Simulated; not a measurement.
A computed series for Al2Au: response to strain

The parent structure is Al₂Au (space group Fm-3m, No. 225; a = 6.061 Å; relaxed with 0.1 eV smearing). Axes: x, y, z lie along the cube axes.

Strains are applied to the cell and any free atomic positions relax.

The values are results of Kohn–Sham DFT with the PBE functional, run with PAW and 420 eV plane waves, no spin-orbit coupling, not measurements.

Notes on the quantities. pressure: mean of the normal stresses, compression positive; energy relative to the base: free energy F.

```tsv
change	pressure	energy relative to the base	shortest interatomic distance
base	0.0 GPa	0 meV/atom	2.625 Å
uniaxial strain ε_zz = −3.00 %	3.4 GPa	+7.8 meV/atom	2.599 Å
uniaxial strain ε_zz = −2.50 %	2.8 GPa	+5.3 meV/atom	2.603 Å
uniaxial strain ε_zz = −2.00 %	2.2 GPa	+3.4 meV/atom	2.607 Å
uniaxial strain ε_zz = −1.50 %	1.6 GPa	+1.9 meV/atom	2.611 Å
uniaxial strain ε_zz = −0.50 %	0.5 GPa	+0.2 meV/atom	2.620 Å
uniaxial strain ε_zz = +0.50 %	-0.5 GPa	+0.2 meV/atom	2.629 Å
uniaxial strain ε_zz = +1.00 %	-1.0 GPa	+0.8 meV/atom	2.633 Å
uniaxial strain ε_zz = +2.50 %	-2.4 GPa	+4.8 meV/atom	2.647 Å
uniaxial strain ε_zz = +3.00 %	-2.9 GPa	+6.8 meV/atom	2.651 Å
```

No phonon test of stability was made.
